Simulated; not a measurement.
**Si: response to strain**

The parent structure is Si in the diamond structure (space group Fd-3m, No. 227).

```yaml
crystal:
  lattice:
    - [0.00000, 2.73515, 2.73515]
    - [2.73515, 0.00000, 2.73515]
    - [2.73515, 2.73515, 0.00000]
  atoms:
    - { symbol: Si, position: [0.00000, 0.00000, 0.00000] }
    - { symbol: Si, position: [0.25000, 0.25000, 0.25000] }
```

Cartesian axes are those of the cell as printed.

Strains are applied to the cell and any free atomic positions relax; under biaxial strain the out-of-plane vector relaxes too.

Method: PBE (PAW; 420 eV plane waves; no SOC).

| biaxial strain, plane normal [001], relaxed out of plane (%) | out-of-plane strain (%) |
|---|---|
| -3 | 2.22 |
| -2.5 | 1.85 |
| -2 | 1.48 |
| -1.5 | 1.11 |
| -1 | 0.74 |
| -0.5 | ? |
| 0 | 0.00 |

Question: Fit ε⊥ = −νε + γε² (strains in %) to the rows shown and predict the withheld row.

Answer: Least squares on the printed values gives ν = 0.74 (the biaxial Poisson response) and γ = 0.000 (largest residual 0.00 %); this predicts 0.37 %, and the run gives 0.37 %, in agreement.

No phonon test of stability was made.
